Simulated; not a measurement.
A free triangular strip chain of Al atoms, off equilibrium:

```
CELL_PARAMETERS angstrom
     13.50000     0.00000     0.00000
      0.00000    11.00000     0.00000
      0.00000     0.00000     2.70000
ATOMIC_POSITIONS crystal
  Al 0.41667 0.50000 0.00000
  Al 0.58333 0.50000 0.50000
```

These are PBE (plane waves to 420 eV, PAW) values and carry that method's errors. Mesh 1×1×112. No spin polarisation, so a magnetic state wasn't tested. Periodic along z alone, with about 11 Å of vacuum beside it. A hypothetical model. Fermi–Dirac width 0.02 eV.

### Question
What forces act on the atoms (eV/Å, in the order given)?

### Answer
```json
[
 {"atom": "Al1", "Fx": "-0.463", "Fy": "0.000", "Fz": "0.000"},
 {"atom": "Al2", "Fx": "0.463", "Fy": "0.000", "Fz": "0.000"}
]
```
